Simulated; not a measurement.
The starting structures come from a database of crystals and need not be the phases stable at ambient conditions.

 Where the default PAW files enter, the runs use the earlier of the program's two default sets.

Evanescent states of YAgTe2 (P-42_1m, not sure to be the ambient phase, 8 atoms a cell, 29.9 Å³ an atom) along the normal of (100)

Computed with r2SCAN (plane waves, PAW).

The gap is the functional's own, uncorrected, and κ follows it; spin-orbit coupling is left out. Mid-gap values are interpolated between the computed energies.

Energies count from the valence-band top; κ is the least over a 6×4 mesh across the current.

```csv
E (eV),κ (1/Å),where
0.04,0.067,Γ
0.10,0.101,Γ
0.17,0.110,Γ
0.24,0.117,Γ
0.32,___,Γ
0.39,___,Γ
0.46,___,Γ
0.53,___,Γ
0.59,___,Γ
0.67,___,Γ
0.73,___,Γ
0.81,___,Γ
0.88,___,Γ
0.94,0.132,Γ
1.01,0.118,Γ
1.08,0.091,Γ
1.16,0.024,Γ
```

Complete the blanks.


- 0.32, κ (1/Å): 0.124
- 0.39, κ (1/Å): 0.129
- 0.46, κ (1/Å): 0.134
- 0.53, κ (1/Å): 0.138
- 0.59, κ (1/Å): 0.140
- 0.67, κ (1/Å): 0.142
- 0.73, κ (1/Å): 0.143
- 0.81, κ (1/Å): 0.142
- 0.88, κ (1/Å): 0.139
